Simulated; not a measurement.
Time series of an NVE run of WSe2 (2H layers), cell W32Se64, started from the crystal [in the run: it stayed crystalline; density 9.22 g/cm³, volume +2 % from the start crystal's]. These are PBE + D3(BJ), large-core Se (plane waves, PAW) values and carry that method's errors. Free energies are counted from the first row's. On the run's last frame a denser k-mesh moved the forces by 0.036 eV/Å rms, the static pressure by -0.39 GPa and the free energy by -20 meV/atom, which is about how far such values are converged.

```json
[
 {"t (fs)": "0.0", "F − F0 (eV)": "0.000", "E_kin (eV)": "11.490", "P (GPa)": "0.27", "gap at the supercell's Γ (eV)": "0.82"},
 {"t (fs)": "48.0", "F − F0 (eV)": "1.804", "E_kin (eV)": "9.689", "P (GPa)": "-0.11", "gap at the supercell's Γ (eV)": "0.83"},
 {"t (fs)": "96.0", "F − F0 (eV)": "0.318", "E_kin (eV)": "11.170", "P (GPa)": "0.08", "gap at the supercell's Γ (eV)": "0.87"},
 {"t (fs)": "144.0", "F − F0 (eV)": "1.033", "E_kin (eV)": "10.458", "P (GPa)": "0.48", "gap at the supercell's Γ (eV)": "0.82"},
 {"t (fs)": "192.0", "F − F0 (eV)": "0.351", "E_kin (eV)": "11.137", "P (GPa)": "-0.31", "gap at the supercell's Γ (eV)": "0.87"},
 {"t (fs)": "240.0", "F − F0 (eV)": "0.866", "E_kin (eV)": "10.625", "P (GPa)": "0.22", "gap at the supercell's Γ (eV)": "0.81"},
 {"t (fs)": "288.0", "F − F0 (eV)": "1.351", "E_kin (eV)": "10.141", "P (GPa)": "0.27", "gap at the supercell's Γ (eV)": "0.83"},
 {"t (fs)": "336.0", "F − F0 (eV)": "0.020", "E_kin (eV)": "11.467", "P (GPa)": "-0.12", "gap at the supercell's Γ (eV)": "0.75"},
 {"t (fs)": "384.0", "F − F0 (eV)": "0.741", "E_kin (eV)": "10.749", "P (GPa)": "0.09", "gap at the supercell's Γ (eV)": "0.82"},
 {"t (fs)": "432.0", "F − F0 (eV)": "1.017", "E_kin (eV)": "10.475", "P (GPa)": "0.30", "gap at the supercell's Γ (eV)": "0.78"},
 {"t (fs)": "480.0", "F − F0 (eV)": "1.009", "E_kin (eV)": "10.482", "P (GPa)": "0.10", "gap at the supercell's Γ (eV)": "0.79"},
 {"t (fs)": "528.0", "F − F0 (eV)": "0.621", "E_kin (eV)": "10.869", "P (GPa)": "0.03", "gap at the supercell's Γ (eV)": "0.82"},
 {"t (fs)": "576.0", "F − F0 (eV)": "0.830", "E_kin (eV)": "10.661", "P (GPa)": "0.14", "gap at the supercell's Γ (eV)": "0.79"},
 {"t (fs)": "624.0", "F − F0 (eV)": "1.122", "E_kin (eV)": "10.369", "P (GPa)": "0.16", "gap at the supercell's Γ (eV)": "0.77"},
 {"t (fs)": "672.0", "F − F0 (eV)": "-0.683", "E_kin (eV)": "12.168", "P (GPa)": "-0.07", "gap at the supercell's Γ (eV)": "0.69"},
 {"t (fs)": "720.0", "F − F0 (eV)": "1.822", "E_kin (eV)": "9.672", "P (GPa)": "0.11", "gap at the supercell's Γ (eV)": "0.73"},
 {"t (fs)": "768.0", "F − F0 (eV)": "1.685", "E_kin (eV)": "9.809", "P (GPa)": "0.42", "gap at the supercell's Γ (eV)": "0.79"},
 {"t (fs)": "816.0", "F − F0 (eV)": "-0.194", "E_kin (eV)": "11.680", "P (GPa)": "0.02", "gap at the supercell's Γ (eV)": "0.77"},
 {"t (fs)": "864.0", "F − F0 (eV)": "-0.066", "E_kin (eV)": "11.552", "P (GPa)": "-0.53", "gap at the supercell's Γ (eV)": "0.73"},
 {"t (fs)": "912.0", "F − F0 (eV)": "0.861", "E_kin (eV)": "10.629", "P (GPa)": "0.59", "gap at the supercell's Γ (eV)": "0.84"},
 {"t (fs)": "960.0", "F − F0 (eV)": "1.044", "E_kin (eV)": "10.445", "P (GPa)": "0.25", "gap at the supercell's Γ (eV)": "0.72"},
 {"t (fs)": "1008.0", "F − F0 (eV)": "1.046", "E_kin (eV)": "10.442", "P (GPa)": "-0.50", "gap at the supercell's Γ (eV)": "0.77"},
 {"t (fs)": "1056.0", "F − F0 (eV)": "-0.841", "E_kin (eV)": "12.325", "P (GPa)": "0.55", "gap at the supercell's Γ (eV)": "0.85"},
 {"t (fs)": "1104.0", "F − F0 (eV)": "0.428", "E_kin (eV)": "11.060", "P (GPa)": "-0.02", "gap at the supercell's Γ (eV)": "0.74"},
 {"t (fs)": "1152.0", "F − F0 (eV)": "1.554", "E_kin (eV)": "9.937", "P (GPa)": "-0.31", "gap at the supercell's Γ (eV)": "0.75"},
 {"t (fs)": "1200.0", "F − F0 (eV)": "-0.080", "E_kin (eV)": "11.565", "P (GPa)": "0.61", "gap at the supercell's Γ (eV)": "0.79"},
 {"t (fs)": "1248.0", "F − F0 (eV)": "0.916", "E_kin (eV)": "10.573", "P (GPa)": "0.09", "gap at the supercell's Γ (eV)": "0.76"},
 {"t (fs)": "1296.0", "F − F0 (eV)": "0.213", "E_kin (eV)": "11.275", "P (GPa)": "-0.50", "gap at the supercell's Γ (eV)": "0.79"},
 {"t (fs)": "1344.0", "F − F0 (eV)": "0.958", "E_kin (eV)": "10.532", "P (GPa)": "1.10", "gap at the supercell's Γ (eV)": "0.88"},
 {"t (fs)": "1392.0", "F − F0 (eV)": "0.045", "E_kin (eV)": "11.443", "P (GPa)": "-0.56", "gap at the supercell's Γ (eV)": "0.75"},
 {"t (fs)": "1440.0", "F − F0 (eV)": "0.752", "E_kin (eV)": "10.737", "P (GPa)": "-0.07", "gap at the supercell's Γ (eV)": "0.78"},
 {"t (fs)": "1488.0", "F − F0 (eV)": "0.997", "E_kin (eV)": "10.493", "P (GPa)": "0.97", "gap at the supercell's Γ (eV)": "0.82"},
 {"t (fs)": "1536.0", "F − F0 (eV)": "0.372", "E_kin (eV)": "11.117", "P (GPa)": "-0.82", "gap at the supercell's Γ (eV)": "0.79"},
 {"t (fs)": "1584.0", "F − F0 (eV)": "0.683", "E_kin (eV)": "10.810", "P (GPa)": "0.57", "gap at the supercell's Γ (eV)": "0.84"},
 {"t (fs)": "1632.0", "F − F0 (eV)": "0.832", "E_kin (eV)": "10.659", "P (GPa)": "0.49", "gap at the supercell's Γ (eV)": "0.87"},
 {"t (fs)": "1680.0", "F − F0 (eV)": "1.609", "E_kin (eV)": "9.883", "P (GPa)": "-0.43", "gap at the supercell's Γ (eV)": "0.81"},
 {"t (fs)": "1728.0", "F − F0 (eV)": "0.224", "E_kin (eV)": "11.266", "P (GPa)": "0.52", "gap at the supercell's Γ (eV)": "0.88"},
 {"t (fs)": "1776.0", "F − F0 (eV)": "0.297", "E_kin (eV)": "11.194", "P (GPa)": "0.27", "gap at the supercell's Γ (eV)": "0.82"},
 {"t (fs)": "1824.0", "F − F0 (eV)": "1.714", "E_kin (eV)": "9.780", "P (GPa)": "-0.45", "gap at the supercell's Γ (eV)": "0.76"},
 {"t (fs)": "1872.0", "F − F0 (eV)": "1.016", "E_kin (eV)": "10.474", "P (GPa)": "0.85", "gap at the supercell's Γ (eV)": "0.85"},
 {"t (fs)": "1920.0", "F − F0 (eV)": "0.387", "E_kin (eV)": "11.102", "P (GPa)": "0.03", "gap at the supercell's Γ (eV)": "0.86"},
 {"t (fs)": "1968.0", "F − F0 (eV)": "0.555", "E_kin (eV)": "10.936", "P (GPa)": "-0.49", "gap at the supercell's Γ (eV)": "0.82"},
 {"t (fs)": "2016.0", "F − F0 (eV)": "0.426", "E_kin (eV)": "11.061", "P (GPa)": "0.89", "gap at the supercell's Γ (eV)": "0.84"},
 {"t (fs)": "2064.0", "F − F0 (eV)": "0.726", "E_kin (eV)": "10.764", "P (GPa)": "-0.45", "gap at the supercell's Γ (eV)": "0.86"},
 {"t (fs)": "2112.0", "F − F0 (eV)": "1.822", "E_kin (eV)": "9.672", "P (GPa)": "0.17", "gap at the supercell's Γ (eV)": "0.79"},
 {"t (fs)": "2160.0", "F − F0 (eV)": "-0.664", "E_kin (eV)": "12.147", "P (GPa)": "0.44", "gap at the supercell's Γ (eV)": "0.85"},
 {"t (fs)": "2208.0", "F − F0 (eV)": "0.597", "E_kin (eV)": "10.891", "P (GPa)": "-0.52", "gap at the supercell's Γ (eV)": "0.84"},
 {"t (fs)": "2256.0", "F − F0 (eV)": "1.602", "E_kin (eV)": "9.890", "P (GPa)": "0.64", "gap at the supercell's Γ (eV)": "0.80"},
 {"t (fs)": "2304.0", "F − F0 (eV)": "-0.153", "E_kin (eV)": "11.640", "P (GPa)": "0.19", "gap at the supercell's Γ (eV)": "0.85"},
 {"t (fs)": "2352.0", "F − F0 (eV)": "0.785", "E_kin (eV)": "10.704", "P (GPa)": "-0.47", "gap at the supercell's Γ (eV)": "0.90"},
 {"t (fs)": "2400.0", "F − F0 (eV)": "0.900", "E_kin (eV)": "10.589", "P (GPa)": "0.65", "gap at the supercell's Γ (eV)": "0.82"},
 {"t (fs)": "2448.0", "F − F0 (eV)": "0.526", "E_kin (eV)": "10.962", "P (GPa)": "-0.08", "gap at the supercell's Γ (eV)": "0.87"},
 {"t (fs)": "2496.0", "F − F0 (eV)": "0.218", "E_kin (eV)": "11.269", "P (GPa)": "-0.35", "gap at the supercell's Γ (eV)": "0.90"},
 {"t (fs)": "2544.0", "F − F0 (eV)": "1.528", "E_kin (eV)": "9.963", "P (GPa)": "0.98", "gap at the supercell's Γ (eV)": "0.78"}
]
```

Question: Estimate the mean temperature and pressure of the run and judge its energy conservation.

Answer: With 3N − 3 = 285 degrees of freedom, T = 2⟨E_kin⟩/((3N − 3)k_B) = 879 ± 2 K over all steps; mean pressure 0.11 ± 0.02 GPa; F + E_kin drifts by 0.00 meV/atom per ps, negligible against the kinetic energy of 112 meV/atom. The gap at the supercell's Γ point averages 0.81 eV.
